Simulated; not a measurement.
Cs2AgBiBr6: energy against strain

Cs2AgBiBr6 (Fm-3m, 37.815 Å³/atom and stress up to 0.01 GPa in the relaxed cell) under an equal strain ε in the (111) plane with the normal axis free, as in a coherent film. PBE in a plane-wave DFT program (PAW, default set), 420 eV, 5×5×5 Γ-centred mesh, Fermi-Dirac smearing 0.05 eV; ions are relaxed, or left where forces stay under 0.02 eV/Å, within the symmetry of each cell. Against the start cell, which lies near the measured one, the relaxed cell differs by 6.7 % in volume; the values below rest on it.

Here s stands for strain and y for E less E0.

```csv
strain (%),E less E0 (meV/atom)
-1.25,1.03
-0.63,0.25
0.00,0.00
0.63,0.27
1.25,1.02
2.50,?
```

Task: Fit y against s with a parabola, and predict the withheld value at s = 2.50.

Result: Least squares gives y = 0.000 + 0.0000·s + 0.6561·s². Residuals (row less fit): 0.005, -0.010, 0.000, 0.010, -0.005; standard error 0.011 (degrees of freedom: 2). The quadratic coefficient over the volume, 0.6561 meV × 10⁴ × 0.1602 / 37.815 Å³, is the biaxial elastic modulus of this plane = 27.8 ± 0.3 GPa (± standard error of the fit, which holds the terms cut off). At the withheld row, y = 0.000 + 0.0000 × 2.50 + 0.6561 × 2.50² = 4.101 meV/atom. The calculation gives 3.92 meV/atom, 0.181 meV/atom below the prediction (4.6 % of the range of y in the table). The row lies outside the fitted rows, so this is an extrapolation. From the scatter of the fitted rows alone, a prediction at this place has a standard error of 0.046 meV/atom, so the miss is 3.9 times that.

A polynomial of degree 3 through the 8 other runs of the series gives 3.91 there, so most of the miss is curvature that the fit leaves out. The primitive cell can neither tilt nor turn polar against its symmetry, as such crystals can under strain. The start is a measured cell from the literature; how it stands against other phases or cation orders wasn't checked. Spin-orbit coupling is left out, which can shift these values for the heavy elements here. Rows are the converged runs of the series near zero and its far end; series whose fitted rows scatter by over a few per cent of the range, as at a crossing or softening among them, aren't shown in this form, nor equations of state whose B0' disagrees with the runs' pressures. Most that stay on the fit to the last digits aren't either.
